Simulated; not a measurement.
Alloy series in Nb

Start from Nb in the bcc (W type) structure (space group Im-3m, No. 229).

```yaml
crystal:
  lattice:
    - [-1.65135, 1.65135, 1.65135]
    - [1.65135, -1.65135, 1.65135]
    - [1.65135, 1.65135, -1.65135]
  atoms:
    - { symbol: Nb, position: [0.00000, 0.00000, 0.00000] }
```

The other end (x = 1) is Y in the bcc (W type) structure (space group Im-3m, No. 229; the high-temperature phase of Y): 33.62 Å³/atom, gap zero; at ambient conditions Y is hcp.

Y replaces a fraction x of Nb; each row is one arrangement (x, atoms in the cell, starting space group or random), fully relaxed.

Calculations: DFT with r2SCAN, PAW potentials and a 500 eV plane-wave cutoff, no SOC.

Notes on the quantities. mixing energy: to 0.01 eV only: unlike meshes or grids; against bcc Nb and bcc Y, not hcp Y; deviation of the volume from the linear: Vegard-type) interpolation.

```csv
variant,mixing energy,shortest interatomic distance,deviation of the volume from the linear
base,–,2.860 Å,–
"x(Y) = 0.25, 4 atoms, Cmmm",+0.24 eV/atom,2.718 Å,-5.6 %
"x(Y) = 0.5, 4 atoms, Cmme",+0.24 eV/atom,2.612 Å,-4.9 %
"x(Y) = 0.5, 2 atoms, Cmmm",+0.39 eV/atom,3.023 Å,-10.0 %
"x(Y) = 0.667, 3 atoms, P-3m1",+0.34 eV/atom,3.082 Å,-10.5 %
"x(Y) = 0.75, 4 atoms, Immm",+0.24 eV/atom,(withheld),(withheld)
"x(Y) = 0.75, 4 atoms, P2/m",+0.24 eV/atom,3.154 Å,-5.5 %
"x(Y) = 0.75, 4 atoms, Cmmm",+0.19 eV/atom,3.208 Å,-4.6 %
```

Estimate the withheld entries. This cell left bcc on relaxing and ended in a close-packed, fcc-like arrangement (I4/mmm).


- x(Y) = 0.75, 4 atoms, Immm, shortest interatomic distance: 3.387 Å
- x(Y) = 0.75, 4 atoms, Immm, deviation of the volume from the linear: -6.9 %

These are small ordered cells, not random alloys; other orderings at the same x differ. No phonon test of stability was made. The final runs are not spin-polarised. Y and Y2Nb have a high density of states at the Fermi level and may be magnetic at this level. Only the x(Y) = 0.25 cell and the 4-atom x(Y) = 0.5 cell stayed bcc-like. In all the other alloy rows the cell changed shape so far that it is another structure, so the rows don't follow one bcc series.
